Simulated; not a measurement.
# Element substitutions in HgTe

Consider HgTe in the zinc blende structure (space group F-43m, No. 216; a = 6.5098 Å).

Each row replaces one element on all its sites; cell and atoms are relaxed.

Levels (PAW): PBEsol (420 eV, without spin-orbit coupling); r2SCAN (500 eV, no spin-orbit coupling).

Pressures by level, all at the geometries relaxed with PBEsol:

```
case      PBEsol   r2SCAN
-------  -------  -------
base     0.0 GPa  1.3 GPa
Te → Pt  0.0 GPa  1.5 GPa
Te → Pb  0.0 GPa  0.8 GPa
```

Single points use the geometry relaxed with PBEsol. Their cutoffs differ, which shifts pressures a little. Whether these cells are dynamically stable was not tested. As relaxed here, HgPt and HgPb are hypothetical phases, not in the database extracts checked. The final runs are not spin-polarised.
